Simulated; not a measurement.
wurtzite InAs, (10-10) cell (InAs held in this type, which need not be the stable form), on its own PBE lattice.

```xyz
8
Lattice="4.3678 0.0000 0.0000 0.0000 7.1717 0.0000 0.0000 0.0000 7.5602" Properties=species:S:1:pos:R:3 pbc="T T T"
In     0.0000     0.0052    -0.0003
As     0.0000     2.6914     0.0008
In     2.1839     3.5911     1.2603
As     2.1839     6.2772     1.2592
In     2.1839     0.0052     3.7798
As     2.1839     2.6914     3.7809
In     0.0000     3.5911     5.0404
As     0.0000     6.2772     5.0393
```

Methods: HSE06 (plane waves to 420 eV, PAW); HSE06 with spin-orbit coupling (plane waves to 420 eV, PAW). The geometry is PBE's, not relaxed in HSE06; values that name no level are of the first. Values not marked SOC have no spin–orbit coupling. Its k-point mesh 5×3×3, Fermi–Dirac width 0.01 eV. HSE06 ran on meshes of its own (5×3×3, 4×3×2); its edges and gaps are taken over the mesh and over extra points off it, mostly where PBE has its edges.

Both levels ran on one geometry but on different meshes, so the change in gap isn't from spin–orbit coupling alone.

```tsv
level	mesh	gap (eV)	valence edge over the mean potential (eV)	conduction edge (eV)
HSE06	5×3×3	0.17	1.40	1.57
HSE06+SOC	4×3×2	0.08	–	–
```
